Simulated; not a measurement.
**V: V → Sc**

The parent structure is V in the bcc (W type) structure (space group Im-3m, No. 229; a = 2.9590 Å).

Modification: Sc takes the place of V on all its sites, then cell and atoms are relaxed.

All numbers come from PBEsol, spin-orbit coupling left out, earlier PAW set. k-mesh 18×18×18 (Γ-centred); smearing 0.05 eV (Fermi–Dirac), for the changed cell.

The volume per atom goes up by 10.913 Å³ to 23.87 Å³ and the density shrinks by 3.40 g/cm³ to 3.13 g/cm³. The lattice parameter a goes up by 0.669 Å (2.959 Å → 3.628 Å) and the shortest interatomic distance rises by 0.579 Å (2.563 Å → 3.142 Å). The band gap stays zero.

Final structure:

```xyz
1
Lattice="-1.8138 1.8138 1.8138 1.8138 -1.8138 1.8138 1.8138 1.8138 -1.8138" Properties=species:S:1:pos:R:3 pbc="T T T"
Sc     0.0000     0.0000     0.0000
```

Whether these cells are dynamically stable was not tested. Bcc is the high-temperature (β) form of Sc; at ambient conditions Sc is hcp. The starting moment on V died away, in line with bcc V being non-magnetic. All final runs are without spin polarisation. Sc has a high density of states at the Fermi level and may be magnetic at this level.
